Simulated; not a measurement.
A set of cells, compared by their band gap.

Cell A: GaN (wurtzite, P6₃mc), 4 atoms in the cell, k-point mesh 12×12×8 on the run's own vectors.
```
GaN
1.0
    3.21864     0.00000     0.00000
   -1.60932     2.78742     0.00000
    0.00000     0.00000     5.24349
Ga N
2 2
Direct
  0.66667   0.33333   0.49912
  0.33333   0.66667   0.99912
  0.66667   0.33333   0.87588
  0.33333   0.66667   0.37588
```

Cell B: GaAs (wurtzite, P6₃mc), 4 atoms in the cell; this is a cell whose start was taken from, or built on, an entry of a structure database, and that this text hasn't matched to a measured one, k-point mesh 12×12×6 on the run's own vectors.
```
GaAs
1.0
    4.04960     0.00000     0.00000
   -2.02480     3.50705     0.00000
    0.00000     0.00000     6.67388
Ga As
2 2
Direct
  0.33333   0.66667   0.99992
  0.66667   0.33333   0.49992
  0.33333   0.66667   0.37408
  0.66667   0.33333   0.87408
```

Computed with an electronic-structure code (plane waves, PAW), its PAW set soft_1, cutoff 500 eV. The structures are at rest with PBE; other levels are single points on them. Neutral cells; Fermi-Dirac smearing of at most 0.05 eV in the solids, energies taken to zero width. The lattices are those relaxed with PBE, so at other levels the solids can be strained. Spin-orbit coupling is left out. A dispersion term ran beside these levels; it doesn't touch the electrons. Gaps are highest filled to lowest empty Kohn-Sham level on the run's k-point mesh, states of defects and surfaces included; edges off the mesh make the true gap smaller, and under 0.08 eV counts as none; a gap is called direct where the least direct separation is within 0.02 eV of it.

**Question.** What does r2SCAN give for the band gap of each cell (eV)?

**Answer.** 
| system | r2SCAN |
|---|---|
| A | 2.12 (direct) |
| B | 0.65 (direct) |

With r2SCAN the value of A exceeds that of B by 1.47 eV.

The program is a first-principles code.
